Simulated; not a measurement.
## A self-consistent single point of a (110) slab of ZnSe (cut from a parent of space group no. 216; 16 atoms in the cell) with the program

Method of the run: PBE, PAW files (plane waves).

Input as run:

Input:
```yaml
# ZnSe
crystal:
  lattice:
    - [5.592946, 0.000000, 0.000000]
    - [0.000000, 7.909620, 0.000000]
    - [0.000000, 0.000000, 22.008500]
  atoms:
    - { symbol: Zn, position: [0.000000, 0.625000, 0.454497] }
    - { symbol: Zn, position: [0.500000, 0.375000, 0.363496] }
    - { symbol: Zn, position: [0.500000, 0.875000, 0.363496] }
    - { symbol: Zn, position: [0.000000, 0.125000, 0.454497] }
    - { symbol: Zn, position: [0.000000, 0.125000, 0.636504] }
    - { symbol: Zn, position: [0.500000, 0.875000, 0.545503] }
    - { symbol: Zn, position: [0.500000, 0.375000, 0.545503] }
    - { symbol: Zn, position: [0.000000, 0.625000, 0.636504] }
    - { symbol: Se, position: [0.750000, 0.625000, 0.363496] }
    - { symbol: Se, position: [0.250000, 0.875000, 0.454497] }
    - { symbol: Se, position: [0.250000, 0.375000, 0.454497] }
    - { symbol: Se, position: [0.750000, 0.125000, 0.363496] }
    - { symbol: Se, position: [0.750000, 0.125000, 0.545503] }
    - { symbol: Se, position: [0.250000, 0.375000, 0.636504] }
    - { symbol: Se, position: [0.250000, 0.875000, 0.636504] }
    - { symbol: Se, position: [0.750000, 0.625000, 0.545503] }
kpoints:
  mp_grid:
    grid: [5, 3, 1]
hamiltonian:
  xc: pbe
  pseudopotentials:
    paw: { folder: ./paw }
    kind: paw
efield:
  axis: 3
  dipole_correction: true
scf:
  occupations:
    method: fermi_dirac
    width: 0.1
output:
  forces: true
  eigenvalues: true
```

Output (repeated stretches shortened):

```
WARN basis.ecutwfc = 420 eV, the default
WARN dft: RAYON_NUM_THREADS=1 ignored (pool sized by the plan → 1); use --threads N
Pseudopotentials: kind: paw
Pseudopotential: Zn, paw, valence charge 12
Pseudopotential: Se, paw, valence charge 16
Crystal: 16 atoms, lattice volume = 973.614 Å³
Basis set: ecut = 420 eV, 19005 PW (Γ), exchange–correlation on 80×108×300 points (8 copies of the dense FFT grid, shifted against one another)
Bands: 135, of which v1, the nominal top of the filled ones, is band 112 counted from 1 (111 counted from 0)
Symmetry: 4 space group operations
k-points: 6 of 15 (time reversal used)
Initial density: superposition of atomic densities (neutral atoms: chi_scale 0, normalization atom)
Initial wavefunctions: pseudopotential atomic-orbital guess
Eigensolver: davidson
Functional: x = pbe(κ = 0.804, μ = 0.2195149727645171), c = pbe(β = 0.06672455060314922)
SCF iter   1: F=—  HF=-70316.284474 eV  |F-HF|=—  |Δ(HF+E_count)|=         —  Δρ=2.48e-2  dr2=1.16e1  ethr=3.10e-3  p=0.000 e·Å  D=1.53e-13 V/Å  ΔV_dip=-0.00 eV  dr2_dipole=3.28e-8  V_vac-E_F(+/−)=5.21/5.21 eV  ⟨swp⟩=10.5  Hψ=4166  notcnv=0  defer=12
all-band conjugate gradients solve this SCF's bands
efield: sawtooth ramp at fractional position 0.9500 (placed from the atoms, in the widest stretch of the axis that holds none …
preconditioner: auto → Resta (q_TF=auto, 2.136 Å⁻¹)
SCF iter   2: F=—  HF=-70313.021107 eV  |F-HF|=—  |Δ(HF+E_count)|=    3.26e0  Δρ=1.38e-2  dr2=1.35e0  ethr=3.10e-3  p=0.000 e·Å  D=1.90e-5 V/Å  ΔV_dip=-0.00 eV  dr2_dipole=5.53e-8  V_vac-E_F(+/−)=4.81/4.81 eV  ⟨swp⟩=3.0  Hψ=1441  notcnv=0  defer=77
SCF iter   3: F=—  HF=-70312.692936 eV  |F-HF|=—  |Δ(HF+E_count)|=   3.28e-1  Δρ=5.60e-3  dr2=3.23e-1  ethr=6.02e-4  p=-0.000 e·Å  D=-1.08e-5 V/Å  ΔV_dip=0.00 eV  dr2_dipole=1.92e-8  V_vac-E_F(+/−)=4.59/4.59 eV  ⟨swp⟩=2.0  Hψ=1381  notcnv=0  defer=77
SCF iter   4: F=—  HF=-70312.638231 eV  |F-HF|=—  |Δ(HF+E_count)|=   5.47e-2  Δρ=3.00e-3  dr2=4.79e-2  ethr=1.44e-4  p=0.000 e·Å  D=9.79e-7 V/Å  ΔV_dip=-0.00 eV  dr2_dipole=3.11e-10  V_vac-E_F(+/−)=4.55/4.55 eV  ⟨swp⟩=2.0  Hψ=1178  notcnv=0  defer=77
SCF iter   5: F=—  HF=-70312.653174 eV  |F-HF|=—  |Δ(HF+E_count)|=   1.49e-2  Δρ=6.87e-4  dr2=4.06e-3  ethr=2.14e-5  p=0.000 e·Å  D=1.34e-6 V/Å  ΔV_dip=-0.00 eV  dr2_dipole=1.38e-10  V_vac-E_F(+/−)=4.50/4.50 eV  ⟨swp⟩=2.2  Hψ=1395  notcnv=0  defer=77
SCF iter   6: F=—  HF=-70312.653187 eV  |F-HF|=—  |Δ(HF+E_count)|=   1.34e-5  Δρ=2.36e-4  dr2=5.38e-4  ethr=1.81e-6  p=0.000 e·Å  D=1.68e-7 V/Å  ΔV_dip=-0.00 eV  dr2_dipole=5.73e-12  V_vac-E_F(+/−)=4.49/4.49 eV  ⟨swp⟩=2.0  Hψ=1405  notcnv=0  defer=77
SCF iter   7: F=—  HF=-70312.653365 eV  |F-HF|=—  |Δ(HF+E_count)|=   1.77e-4  Δρ=1.76e-4  dr2=1.97e-4  ethr=2.40e-7  p=-0.000 e·Å  D=-1.24e-7 V/Å  ΔV_dip=0.00 eV  dr2_dipole=4.86e-12  V_vac-E_F(+/−)=4.48/4.48 eV  ⟨swp⟩=2.0  Hψ=1117  notcnv=0  defer=77
SCF iter   8: F=—  HF=-70312.653370 eV  |F-HF|=—  |Δ(HF+E_count)|=   5.32e-6  Δρ=6.36e-5  dr2=2.57e-5  ethr=8.81e-8  p=0.000 e·Å  D=6.76e-8 V/Å  ΔV_dip=-0.00 eV  dr2_dipole=1.13e-12  V_vac-E_F(+/−)=4.48/4.48 eV  ⟨swp⟩=2.0  Hψ=1117  notcnv=0  defer=77
SCF iter   9: F=—  HF=-70312.653473 eV  |F-HF|=—  |Δ(HF+E_count)|=   1.03e-4  Δρ=9.96e-6  dr2=2.67e-6  ethr=1.15e-8  p=-0.000 e·Å  D=-4.12e-7 V/Å  ΔV_dip=0.00 eV  dr2_dipole=2.84e-11  V_vac-E_F(+/−)=4.48/4.48 eV  ⟨swp⟩=2.0  Hψ=1166  notcnv=0  defer=77
SCF iter  10: F=—  HF=-70312.653475 eV  |F-HF|=—  |Δ(HF+E_count)|=   1.43e-6  Δρ=3.67e-6  dr2=4.02e-7  ethr=1.19e-9  p=0.000 e·Å  D=4.19e-7 V/Å  ΔV_dip=-0.00 eV  dr2_dipole=2.79e-11  V_vac-E_F(+/−)=4.48/4.48 eV  ⟨swp⟩=2.0  Hψ=1162  notcnv=0  defer=77
SCF iter  11: F=-70312.653475 eV  HF=-70312.653475 eV  |F-HF|=4.03e-8  |Δ(HF+E_count)|=   5.99e-8  Δρ=2.42e-6  dr2=4.51e-8  ethr=4.46e-11  p=-0.000 e·Å  D=-1.69e-7 V/Å  ΔV_dip=0.00 eV  dr2_dipole=4.68e-12  V_vac-E_F(+/−)=4.48/4.48 eV  ⟨swp⟩=16.2  [...]
SCF 1 converged in 11 iterations: F = -70312.653475 eV  dr2 = 4.51e-8
SCF converged after 11 iterations
Free energy (F): -70312.653475 eV
Harris-Foulkes:  -70312.653475 eV  (|F-HF|=4.03e-8)
Internal energy: -70312.652623 eV  (E = F + TS)
E sigma→0 (E₀):  -70312.653049 eV
Entropy (-TS):   -0.000852 eV (-0.053 meV/atom)
Fermi energy:    -0.120598 eV
Dipole field:    D = 0.000001 V/Å  (p = 0.000006 e·Å, saw-weighted, corrected)
Work function:   Φ+ = 4.4754 eV   Φ− = 4.4754 eV
Levels:          The Fermi level and band energies are counted from a zero that moves with the ramp; work functions are not
--- Per-component energies (eV) ---
  E_band       = -4719.550055
  E_kinetic    = 2061.001197
  E_local      = -195204.541777  (includes V_loc(G=0)·N_el)
  E_nonlocal   = 3728.725789
  E_hartree    = 95344.443205
  E_xc         = -1304.009805
  E_vxc        = -1125.002813  (∫ρ·V_xc dr)
  E_paw        = -32224.739103  (= ΣΔE_a)
  E_vpaw       = -4868.603788  (= ΣTr[D̂ρ^β])
  E_aug_tail   = -0.004995  (compensation charges beyond the density's cutoff)
  E_efield     = 0.000000  (sawtooth field / dipole correction)
  E_vefield    = 0.000000  (∫n·V_field dr)
  E_ewald      = 57286.472866
  E_smearing   = -0.000852  (= −TS)
  E_closure    = -0.000000  (closes the sum)
  Σ components = -70312.653475   (vs F -70312.653475, Δ=0.00e0)
--- Forces (eV/Å), atoms counted from 1 ---
  atom   1  Zn    -0.17571551     0.00000000    -0.06670946
  atom   2  Zn     0.78254388     0.00000000     0.88762768
  atom   3  Zn     0.78254388     0.00000000     0.88762768
  atom   4  Zn    -0.17571551     0.00000000    -0.06670946
  atom   5  Zn     0.78254484    -0.00000000    -0.88762682
  atom   6  Zn    -0.17571544     0.00000000     0.06671141
  atom   7  Zn    -0.17571544     0.00000000     0.06671141
  atom   8  Zn     0.78254484    -0.00000000    -0.88762682
  atom   9  Se    -0.28935991    -0.00000000    -1.04450815
  atom  10  Se    -0.31748632     0.00000000    -0.44709296
  atom  11  Se    -0.31748632     0.00000000    -0.44709296
  atom  12  Se    -0.28935991    -0.00000000    -1.04450815
  atom  13  Se    -0.31748636     0.00000000     0.44709067
  atom  14  Se    -0.28935966    -0.00000000     1.04450716
  atom  15  Se    -0.28935966    -0.00000000     1.04450716
  atom  16  Se    -0.31748636     0.00000000     0.44709067
  max |Σ_I F_I| component: 6.90e-5 eV/Å
--- Band table (eV; the first three rows and the last of 6) ---
  k-point 0: bands = ["-47.7251", "-47.7250", "-47.7249", "-47.7249", "-47.7199", "-47.7198", "-47.7198", "-47.7197", "-47.7170", "-47.7170", "-47.7170", "-47.7169", "-47.7058", "-47.7058", "-47.7058", "-47.7056", "-47.7020", "-47.7019", "-47.7018", [...]
  k-point 1: bands = ["-47.7251", "-47.7250", "-47.7249", "-47.7249", "-47.7199", "-47.7198", "-47.7197", "-47.7197", "-47.7170", "-47.7170", "-47.7170", "-47.7169", "-47.7058", "-47.7058", "-47.7057", "-47.7056", "-47.7019", "-47.7019", "-47.7018", [...]
  k-point 2: bands = ["-47.7251", "-47.7250", "-47.7249", "-47.7249", "-47.7199", "-47.7198", "-47.7198", "-47.7197", "-47.7170", "-47.7170", "-47.7170", "-47.7169", "-47.7058", "-47.7058", "-47.7057", "-47.7056", "-47.7020", "-47.7019", "-47.7018", [...]
  k-point 5: bands = ["-47.7250", "-47.7250", "-47.7249", "-47.7249", "-47.7198", "-47.7198", "-47.7198", "-47.7198", "-47.7170", "-47.7170", "-47.7170", "-47.7170", "-47.7058", "-47.7058", "-47.7057", "-47.7057", "-47.7019", "-47.7019", "-47.7018", [...]
```

The run converged in 11 iterations.

The starting cell comes from a database of computed structures (which also holds hypothetical and non-ambient phases and stackings), without a prior relaxation at this level. The slab is cut from that crystal, and its faces are unrelaxed. Its lattice was rescaled in the plane by a random factor within 2.5 % of one. Spin polarisation is off, though cut faces can carry moments; a gap of a slab can lie between surface states. Forces in this geometry exceed 1 eV/Å.

Cost on one core of a shared machine: roughly 80 s.
